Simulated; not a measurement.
**GaP: response to strain**

Start from GaP in the zinc blende structure (space group F-43m, No. 216).

```
GaP
1.0
    0.00000     2.75299     2.75299
    2.75299     0.00000     2.75299
    2.75299     2.75299     0.00000
Ga P
1 1
Cartesian
  0.00000   0.00000   0.00000
  1.37650   1.37650   1.37650
```

Cartesian axes are those of the cell as printed.

Strains are applied to the cell and any free atomic positions relax; under biaxial strain the out-of-plane vector relaxes too.

All numbers come from PBE (PAW; 420 eV plane waves; without spin-orbit coupling).

| biaxial strain, plane normal [111], relaxed out of plane (%) | out-of-plane strain (%) |
|---|---|
| 0 | 0.00 |
| 0.42 | -0.17 |
| 0.83 | -0.34 |
| 1.25 | -0.50 |
| 1.67 | -0.67 |
| 2.08 | ? |
| 2.5 | -0.98 |

### Question
Fit ε⊥ = −νε + γε² (strains in %) to the rows shown and predict the withheld row.

### Answer
Least squares on the printed values gives ν = 0.41 (the biaxial Poisson response) and γ = 0.009 (largest residual 0.00 %); this predicts -0.82 %, and the run gives -0.82 %, in agreement.

Whether these cells are dynamically stable was not tested.
